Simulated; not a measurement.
Model: Si(100) 2x1 dimer surface, one row of 4 dimers, 5 layers, bottom layer H-capped and fixed, every top atom capped by H; cell 7.7 x 15.3 Å; two neighbouring H replaced by SH; about 5 Å thick over the host's atoms, 24 atoms held; the lower dihydride is canted and the layers over it are shifted sideways by a few tenths of an Å, alike in all states. Computed with PBE-D3(BJ) (plane waves to 420 eV, PAW). Sampling: 2x1x1 k points. The slab states were run without spin polarisation. A thicker slab, a larger cell or a denser mesh can move such energies by a tenth of an eV or more. Energies are static: no zero-point or thermal part. Each state was relaxed from one prepared geometry.

End state of this step: the surface fragment of B2H6 exchanges a second ligand with a neighbouring S-H group. Atoms near the product:

```csv
atom,x (Å),y (Å),z (Å)
H(60),1.134,12.120,9.018
H(61),-3.053,12.120,9.018
S(62),-3.130,8.290,9.661
S(64),1.216,8.284,9.662
H(65),-0.912,11.360,10.682
B(a0),-4.791,8.368,10.470
B(a1),-4.789,8.516,12.248
H(a2),-4.792,9.439,11.349
H(a3),-4.789,7.458,11.504
H(a5),-1.110,10.644,10.567
H(a6),-3.732,8.557,12.806
H(a7),-5.844,8.553,12.809
```

What energy does it take to move H2 into the gas, one a cell, with the surface relaxed behind it, and what are its closest contacts before it leaves?

0.08 eV. Its closest contacts to the rest of the cell: H(65)...H(60) 2.74 Å, H(65)...H(61) 2.82 Å, H(a5)...H(61) 2.89 Å.
